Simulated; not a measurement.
A structure of WTe2 on PtS2 (PtS2 octahedral (1T); WTe2 trigonal-prismatic (1H), a metastable form; the planes next to the gap being S below and Te above; layers strained to one cell) off equilibrium:

```yaml
crystal:
  lattice:
    - [3.54132, 0.00000, 0.00000]
    - [-1.77066, 3.06688, 0.00000]
    - [0.00000, 0.00000, 27.18000]
  atoms:
    - { symbol: S, position: [0.66667, 0.33333, 0.33113] }
    - { symbol: Pt, position: [0.00000, 0.00000, 0.37638] }
    - { symbol: S, position: [0.33333, 0.66667, 0.42163] }
    - { symbol: Te, position: [0.33333, 0.66667, 0.53569] }
    - { symbol: W, position: [0.66667, 0.33333, 0.60228] }
    - { symbol: Te, position: [0.33333, 0.66667, 0.66887] }
```

Level of theory: PBE (plane waves to 420 eV, PAW). Spin–orbit coupling is left out. Its k-point mesh 9×9×1, Fermi–Dirac width 0.01 eV. A dipole correction is on.

### Question
What forces act on the atoms (eV/Å, in the order given)?

### Answer
```
atom     Fx     Fy      Fz
----  -----  -----  ------
S1    0.000  0.000  -0.249
Pt2   0.000  0.000  -0.211
S3    0.000  0.000  -0.466
Te4   0.000  0.000   0.592
W5    0.000  0.000   0.173
Te6   0.000  0.000   0.160
```
